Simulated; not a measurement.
Run on K₂PtCl₆ (Fm-3m, 9 atoms in the cell): dielectric-response calculation.

Computed with PBEsol, default PAW files made with PBE (plane waves).

```yaml
crystal:
  lattice:
    - [0.00000, 4.89076, 4.89076]
    - [4.89076, 0.00000, 4.89076]
    - [4.89076, 4.89076, 0.00000]
  atoms:
    - { symbol: K, position: [0.25000, 0.25000, 0.25000] }
    - { symbol: K, position: [0.75000, 0.75000, 0.75000] }
    - { symbol: Pt, position: [0.00000, 0.00000, 0.00000] }
    - { symbol: Cl, position: [0.76168, 0.23832, 0.76168] }
    - { symbol: Cl, position: [0.23832, 0.76168, 0.23832] }
    - { symbol: Cl, position: [0.76168, 0.23832, 0.23832] }
    - { symbol: Cl, position: [0.23832, 0.76168, 0.76168] }
    - { symbol: Cl, position: [0.76168, 0.76168, 0.23832] }
    - { symbol: Cl, position: [0.23832, 0.23832, 0.76168] }
```

Reference input (self-consistent single point, DFT, PBEsol, plane waves, default PAW files made with PBE): basis.ecutwfc = 420 eV; kpoints.mp_grid.grid = 4 4 4; hamiltonian.xc = pbesol; hamiltonian.pseudopotentials = {kind: paw} (the program's default PAW files); scf.occupations.method = fixed. This run's input differs from it in these lines:

Input:
```diff
@@ -19,3 +19,3 @@
 kpoints:
-  mp_grid: { grid: [4, 4, 4] }
+  mp_grid: { grid: [2, 2, 2] }
 hamiltonian:
@@ -25,6 +25,3 @@
   occupations: { method: fixed }
-output:
-  forces: true
-  eigenvalues: true
-  stress: true
+dielectric: {}
```

Log, with long lists cut:

```
SCF iter   1: F=—  HF=-21791.744452 eV  |F-HF|=—  |Δ(HF+E_count)|=         —  Δρ=3.99e-3  dr2=5.07e-2  ethr=1.77e-3  ⟨swp⟩=4.8  Hψ=638  notcnv=0  defer=26
all-band conjugate gradients solve this SCF's bands
preconditioner: auto → Resta (q_TF=auto, 2.272 Å⁻¹)
SCF iter   2: F=—  HF=-21791.733686 eV  |F-HF|=—  |Δ(HF+E_count)|=   1.08e-2  Δρ=1.80e-3  dr2=7.81e-3  ethr=6.50e-5  ⟨swp⟩=2.0  Hψ=298  notcnv=0  defer=28
   [... lines left out ...]
SCF iter   7: F=—  HF=-21791.732314 eV  |F-HF|=—  |Δ(HF+E_count)|=   9.24e-8  Δρ=3.49e-6  dr2=4.95e-8  ethr=5.66e-10  ⟨swp⟩=2.2  Hψ=272  notcnv=0  defer=18
SCF iter   8: F=—  HF=-21791.732314 eV  |F-HF|=—  |Δ(HF+E_count)|=   9.92e-9  Δρ=9.22e-7  dr2=2.66e-9  ethr=6.34e-11  ⟨swp⟩=2.0  Hψ=290  notcnv=0  defer=19
SCF iter   9: F=—  HF=-21791.732314 eV  |F-HF|=—  |Δ(HF+E_count)|=   4.93e-9  Δρ=1.72e-7  dr2=1.51e-10  ethr=3.41e-12  ⟨swp⟩=2.0  Hψ=304  notcnv=0  defer=19
SCF iter  10: F=-21791.732314 eV  HF=-21791.732314 eV  |F-HF|=2.91e-11  |Δ(HF+E_count)|=  3.75e-10  Δρ=5.89e-8  dr2=9.05e-12  ethr=1.00e-12  ⟨swp⟩=14.5  Hψ=796  notcnv=0
SCF 1 converged in 10 iterations: F = -21791.732314 eV  dr2 = 9.05e-12
DFPT response loops at Γ: preconditioner auto → Resta (q_TF=auto, 2.272 Å⁻¹)  ε∞=6.0 (no band partly filled) …
── the response to a field inside a basis, on 2×2×2 k-points: an SCF that follows is theirs, and a resumed run solves both again ──
Crystal: 9 atoms, lattice volume = 233.969 Å³
Bands: 40, of which v1, the nominal top of the filled ones, is band 39 counted from 1 (38 counted from 0)
k-points: 2 of 8 (irreducible under 12 space group operations)
Initial density: handed on by an earlier stage of this run
Initial wavefunctions: pseudopotential atomic-orbital guess (no wavefunctions were taken with the density)
   [... lines left out ...]
Free energy (F): -21791.732314 eV
Fermi energy:    3.024308 eV
   [... lines left out ...]
         0.00000    0.00000   -1.30589
    site 8:
        -0.28318    0.00000   -0.00000
        -0.00000   -0.28318    0.00000
         0.00000   -0.00000   -1.30589
  Z* charge neutrality: 1.427e-2 e pre-enforcement
  solved inside a basis spanned on kpoints, on 2×2×2 k-points, its susceptibility summed on 6×6×6: ε∞ is read to err by 1.6e-2, Z* by 2.2e-2 e (field_mesh …
```

The run's two SCFs converged, in 16 iterations altogether (10 of them in the first). 

Summary of the result:
```
Property                                                                                                                                                                Value
----------------------------------------------------------------------------------------  -----------------------------------------------------------------------------------
Free energy E − TS (on the zero of these files)                                                                                                                -21791.7323 eV
Top of the valence band (on the code's own zero)                                                                                                                      3.02 eV
Gap on the k-point mesh                                                                                                                                               1.66 eV
ε∞ at this k-point mesh, which may be far from converged in small-gap cells (xx, yy, zz)                                                                     3.41, 3.41, 3.41
Born charges at this mesh (mean of the diagonal, e)                                       K 1.25, K 1.25, Pt 1.23, Cl -0.62, Cl -0.62, Cl -0.62, Cl -0.62, Cl -0.62, Cl -0.62
```

The starting cell comes from a database of computed structures (which also holds hypothetical and non-ambient phases and stackings), without a prior relaxation at this level. Spin-orbit coupling is off.

Cost on one core of a shared machine: roughly 70 s.
